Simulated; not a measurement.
The reference is Ru in the hcp (Mg type) structure (space group P6_3/mmc, No. 194; a = 2.722 Å, c = 4.294 Å; relaxed with 0.1 eV smearing). Axes: x lies along a and z along c of the hexagonal cell.

Computed with PBE/PAW, no SOC.

Base values:

The shortest interatomic distance is 266.1 pm. The pressure is 0.0 GPa and the band gap is zero.

Modification: tensor shear ε_xz = +0.86 % (engineering shear γ = 0.0172), atoms relaxed at fixed cell.

### Question
What happens to the energy relative to the base?

### Answer
The energy goes up by 2.3 meV/atom.

### Question
How does this affect the shortest interatomic distance?

### Answer
The shortest interatomic distance falls by 1.84 pm to 264.2 pm.

### Question
Predict the new pressure.

### Answer
The pressure (mean of the normal stresses, compression positive) stays essentially unchanged (0.0 GPa against 0.1 GPa).

### Question
Predict the new band gap.

### Answer
The band gap remains zero.

The cells carry an imposed strain or load. No phonon test of stability was made. The final runs are not spin-polarised.
